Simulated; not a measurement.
Starting geometry of a relaxation of a model of amorphous Si$_{24}$O$_{24}$C$_{12}$N$_{12}$, as a machine-learned potential (CHGNet) left it. It is a model cell: composition and starting density were chosen by hand, and all elements were melted together.

```xyz
72
Lattice="9.8929 0.0000 0.0000 0.0000 9.8929 0.0000 0.0000 0.0000 9.8929" Properties=species:S:1:pos:R:3 pbc="T T T"
Si     7.4638     7.6297     1.8411
Si     6.1258     4.9601     6.5114
Si     7.8309     7.3318     5.0045
Si     2.2350     1.7821     3.3628
Si     3.9673     1.9756     6.7093
Si     6.5209     8.5046     8.2831
Si     8.9954     1.6264     0.4566
Si     2.2419     6.7331     6.3309
Si     5.2135     5.7049     1.8991
Si     9.5454     3.3509     2.7620
Si     3.0028     4.4584     4.9577
Si     5.2160     7.8066     5.6436
Si     6.0265     1.6901     9.0400
Si     8.5784     2.0928     5.5713
Si     7.9988     2.9143     8.5028
Si     5.0055     1.4559     1.9465
Si     0.4633     6.0027     4.0596
Si     4.8694     8.3245     2.5086
Si     7.7108     4.7377     0.9900
Si     0.7739     7.8256     8.2918
Si     6.6281     3.4796     3.6565
Si     1.3699     0.5039     6.0150
Si     1.7304     8.7793     2.9872
Si     5.9671     0.7222     4.5882
O      2.3733     1.5620     6.6970
O      8.3019     6.2343     1.4164
O      5.4449     2.2732     0.6234
O      8.9309     6.1298     4.8093
O      4.6676     1.6342     8.1214
O      6.3680     6.4934     5.6974
O      7.3095     1.1087     5.4390
O      2.3641     3.1299     4.2514
O      6.4809     3.9950     5.2086
O      0.0718     1.2896     5.4177
O      4.6718     1.0982     5.5184
O      5.3284     8.5359     7.0846
O      2.0236     0.2732     4.1932
O      1.8547     6.5446     7.8769
O      3.2340     8.4514     2.5593
O      1.5285     5.4593     5.3398
O      5.2071     9.7713     1.7506
O      1.0389     7.3411     3.3800
O      8.4673     3.0047     4.0573
O      0.4364     4.7442     3.0513
O      9.0770     7.2120     8.1014
O      1.2030     7.8739     5.6985
O      3.4104     1.7153     2.2749
O      8.6034     3.0322     6.8691
C      0.0096     8.7213     0.8571
C      3.8327     3.7756     6.3971
C      6.7837     0.0571     9.3162
C      8.1452     7.9709     7.4791
C      7.1556     8.1717     3.5965
C      0.5702     9.5849     1.8970
C      3.8888     5.9870     4.3911
C      5.8350     8.7607     4.1203
C      1.2336     8.8015     6.7834
C      0.2296     1.0267     1.7804
C      7.4332     4.5891     9.0104
C      7.8905     0.0702     0.2935
N      0.8238     8.1793     0.0195
N      8.2400     8.3613     6.2649
N      5.7731     7.2989     1.4001
N      4.5612     6.3516     3.3532
N      0.7243     2.0555     2.6304
N      8.6600     3.3235     1.3522
N      5.9718     1.9241     3.3150
N      6.4797     4.5321     2.3211
N      8.4356     8.7638     0.7601
N      4.5579     4.6542     7.0511
N      7.0202     5.1239     7.9442
N      3.7103     6.9562     5.4605
```

The numbers are results of PBE, scalar-relativistic without spin-orbit coupling (plane waves to 420 eV, PAW), not measurements. Sampling: the zone centre alone; Fermi-Dirac width 0.02 eV; no spin polarisation. The cell may change its volume and shape.

Cut-offs for bonds: Si-Si 2.60 Å, Si-O 2.08 Å, Si-C 2.19 Å, Si-N 2.16 Å, O-O 1.58 Å, O-C 1.70 Å, O-N 1.64 Å, C-C 1.78 Å, C-N 1.68 Å, N-N 1.70 Å. Two cations that share two anions don't count as bonded, nor two that share one unless they lie closer than Si-Si 2.38 Å, Si-C 2.00 Å, C-C 1.63 Å.

Problem. What does the relaxation do?

Solution. The energy falls by 118 meV/atom in 39 steps, and the largest force component goes from 2.21 to 0.023 eV/Å. The run converged. The volume changes by -0.5 %, to 963.7 Å³ (the energy change holds a step of up to some meV/atom where a fresh plane-wave basis is taken at the new cell). Stress components of up to 0.0 GPa stay. Mean coordination at one set of cut-offs (metal atoms count anions alone where O, N, F or Cl are present): Si 3.92 to 3.96, O 2.17 to 2.04, C 3.08 to 3.17, N 2.58 to 2.67. A later run seeded with moments lost them.

Problem. Which 6 atoms move most, and how (Å, apart from the cell's own change and a common shift)?

Solution. 
```csv
atom,dx,dy,dz
O46,-0.71,0.81,-0.91
O37,-0.01,0.94,0.37
Si11,0.88,-0.25,-0.37
O34,-0.12,-0.30,0.89
O39,-0.30,0.34,0.79
N63,0.42,-0.12,-0.71
```
